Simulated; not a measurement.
Structures of equal composition on the (111)B surface of zinc-blende InP (P plane on top): 2x2 Si adatom at H3; 2x2 Si adatom at T4. The slabs share one bottom face, and each structure is named by its start. These are constructed structures in small cells; real faces may alloy, dewet or reconstruct in larger ones, and not all known structures of the face are among them. Slabs of about 15 Å, Fermi-Dirac smearing of 0.025 eV. Bottom of the slabs: H caps. Relaxed from the named starts with such symmetry as they have, on meshes of like density; energies extrapolated to zero smearing; spin only where a row says so; no spin-orbit coupling, no U. Brackets mark spin-polarised runs, whose order is one that fits the cell; moments are per 2x2 cell.

The numbers are results of PBE (plane waves to 420 eV, PAW), not measurements.

Problem. Rank these by energy per 1x1 cell (lowest first), as PBE gives it.

Solution. 2x2 Si adatom at H3 (0.000 eV [spin, 0.5 μB a cell], no gap on the mesh), 2x2 Si adatom at T4 (0.107 eV (3 P–Si bonds formed) [spin, 0.9 μB a cell], a narrow gap of 0.09 eV by band count)
